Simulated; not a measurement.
Reference: Nb$_{2}$CAs (P6_3/mmc), PBEsol, DFPT electron-phonon coupling, linearised Boltzmann equation (plane waves, PAW, scalar-relativistic); geometry: relaxed with this functional, without spin-orbit coupling.

Nb₂AsC is taken in the hexagonal space group P6₃/mmc (No. 194), Pearson symbol hP8. Cell: a = 3.300 Å, b = 3.300 Å, c = 11.898 Å, α = 90.00°, β = 90.00°, γ = 120.00°. Nb on 4f has 3 C at 2.213 Å and 3 As at 2.655 Å and 3 Nb at 2.949 Å and 6 Nb at 3.300 Å. As on 2d is coordinated by 6 Nb at 2.655 Å (trigonal prismatic). C on 2a sees 6 Nb at 2.213 Å (octahedral). (Neighbours: up to the widest gap in distance over summed covalent radii, below 1.35, at either atom; cation-cation and far metal-metal contacts left out.)

| Property | Result |
|---|---|
| resistivity at 300 K | 17.8 μΩ·cm |
| electron-phonon coupling λ | 0.43 |
| logarithmic mean phonon energy | 27 meV |

### Question
Swap As for Sn, keeping the structure type. How do these values move?

### Answer
Nb$_{2}$SnC (P6_3/mmc): volume per atom 14.0 to 15.6 Å³; resistivity at 300 K stays about the same (17.8 μΩ·cm to 16.8 μΩ·cm); electron-phonon coupling λ stays about the same (0.43 to 0.40); logarithmic mean phonon energy falls (27 meV to 23 meV).

### Question
Replace As by In on the same sites and relax. What happens?

### Answer
Nb2InC (P6_3/mmc): volume per atom 14.0 to 15.5 Å³; resistivity at 300 K rises (17.8 μΩ·cm to 22 μΩ·cm); electron-phonon coupling λ falls (0.43 to 0.32); logarithmic mean phonon energy stays about the same (27 meV to 24 meV).

### Question
Replace As by S on the same sites and relax. What happens?

### Answer
Nb$_{2}$CS (P6_3/mmc): volume per atom 14.0 to 13.4 Å³; resistivity at 300 K rises (17.8 μΩ·cm to 35 μΩ·cm); electron-phonon coupling λ rises (0.43 to 0.64); logarithmic mean phonon energy falls (27 meV to 23 meV).

Moves up to 12 % count as about the same. Metals; harmonic phonons alone scatter; means over directions. Halving the electron mesh moves these values by up to 8 %; q meshes are mostly untested. Spin-orbit coupling is left out.

Computed structure with no diffraction record at hand here (it may be known, metastable or hypothetical): Nb2CAs (P6_3/mmc), Nb2CS (P6_3/mmc), Nb2InC (P6_3/mmc), Nb2SnC (P6_3/mmc).
